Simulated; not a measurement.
Model: beta-cristobalite SiO2(111) with single silanols, 2x2 cell, lowest Si atoms H-capped and held; cell 10.3 x 10.3 Å at 60°; in-plane lattice constant set by hand; about 7 Å thick over the host's atoms, 24 atoms held. All values below come from PBE-D3(BJ) (plane waves to 420 eV, PAW). Sampling: 1x1x1 k points. The slab states were run without spin polarisation. A thicker slab, a larger cell or a denser mesh can move such energies by a tenth of an eV or more. No zero-point or entropy terms are included. Each state was relaxed from one prepared geometry.

One HF a cell is brought to the product of an earlier step (HF opens an Si-O bond of the cation that holds one F). Relaxed result near the molecule:

| atom | x (Å) | y (Å) | z (Å) |
|---|---|---|---|
| Si(0) | 9.743 | 0.013 | 7.536 |
| Si(4) | 2.017 | 4.677 | 7.440 |
| Si(5) | 4.509 | 6.100 | 6.473 |
| Si(12) | 7.967 | 3.761 | 7.966 |
| O(16) | 4.778 | 7.689 | 6.507 |
| O(17) | 10.744 | 1.155 | 6.936 |
| O(18) | 8.168 | 0.434 | 7.491 |
| O(27) | 2.933 | 5.725 | 6.600 |
| O(28) | 10.885 | 5.392 | 7.587 |
| O(29) | 5.319 | 5.411 | 7.749 |
| O(35) | 9.252 | 7.438 | 6.869 |
| O(36) | 6.996 | 2.763 | 7.156 |
| O(41) | 8.359 | 4.990 | 6.998 |
| O(48) | 4.862 | 8.605 | 9.093 |
| H(49) | 5.708 | 8.142 | 9.275 |
| O(52) | 2.776 | 4.541 | 8.899 |
| H(53) | 2.523 | 3.812 | 9.484 |
| F(a0) | 9.289 | 3.031 | 8.474 |
| F(c0) | 7.245 | 4.215 | 9.304 |
| H(c1) | 4.727 | 4.949 | 8.378 |
| F(d0) | 6.957 | 6.964 | 9.012 |
| H(d1) | 6.394 | 6.312 | 8.562 |

**Question.** What is the adsorption energy against the free HF and the slab before, and how much of it is dispersion?

**Answer.** -0.57 eV (negative: bound); the D3 term gives -0.15 eV of it. Its closest contacts to the rest of the cell: H(d1)...O(29) 1.62 Å, F(d0)...H(49) 1.74 Å, H(d1)...H(49) 2.08 Å.

The cristobalite slab is an idealised model of a hydroxylated silica surface, not a relaxed bulk phase.
